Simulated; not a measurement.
The reference is Al in the fcc (Cu type) structure (space group Fm-3m, No. 225; a = 4.0140 Å).

Now apply this change: Lu takes the place of Al on all its sites, then cell and atoms are relaxed.

Levels (PAW, earlier PAW set): PBEsol (420 eV, no spin-orbit coupling); r2SCAN (500 eV, no spin-orbit coupling).

The geometry is relaxed with PBEsol.

```
Quantity          Result
---------------  -------
PBEsol pressure  0.0 GPa
```

Question: How does going to r2SCAN change the pressure?

Answer: The pressure goes from zero to 3.1 GPa.

Single points use the geometry relaxed with PBEsol. Their cutoffs differ, which shifts pressures a little. No phonon test of stability was made. As relaxed here, Lu is a hypothetical phase, not in the database extracts checked. The final runs are not spin-polarised.
